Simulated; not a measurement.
**BeSe: band gap against strain**

BeSe (zinc blende, F-43m, 17.349 Å³/atom at rest) under an equal strain ε in the (111) plane with the normal axis free, as in a coherent film. PBE in a plane-wave DFT program (PAW, default set), 420 eV, 11×11×11 Γ-centred mesh, Fermi-Dirac smearing 0.05 eV; ions are relaxed within the symmetry of each cell. Gaps are the smallest over the k-mesh and a band path, without spin-orbit coupling; in all rows the valence edge lies at Γ and the conduction edge at about 1.2 Å⁻¹ from Γ.

Here s stands for strain and Eg for gap.

```
strain (%)  gap (eV)
----------  --------
-2.50              ?
-1.25           2.58
-0.83           2.61
-0.42           2.65
0.00            2.67
```

Q: Fit Eg against s with a straight line, and predict the withheld value at s = -2.50.

A: Means: s -0.62500, Eg 2.627. About the means, the sum of products is 0.064450 and the sum of squares of s is 0.86530; the slope is their ratio. Least squares gives Eg = 2.674 + 0.0745·s. Residuals (row less fit): -0.001, -0.002, 0.007, -0.004; standard error 0.006 (degrees of freedom: 2). Over these rows the gap moves by 7.4 ± 0.7 eV per unit strain. At the withheld row, Eg = 2.674 + 0.0745 × (-2.50) = 2.488 eV. The calculation gives 2.46 eV, 0.028 eV below the prediction (13.3 % of the range of Eg in the table). The row lies outside the fitted rows, so this is an extrapolation. From the scatter of the fitted rows alone, a prediction at this place has a standard error of 0.014 eV, so the miss is 2.0 times that.

Spin-orbit coupling is left out, which can shift this property for BeSe. Rows are the converged runs of the series near zero and its far end; series whose fitted rows scatter by over a few per cent of the range, as at a crossing or softening among them, aren't shown in this form. Most that stay on the fit to the last digits aren't either.
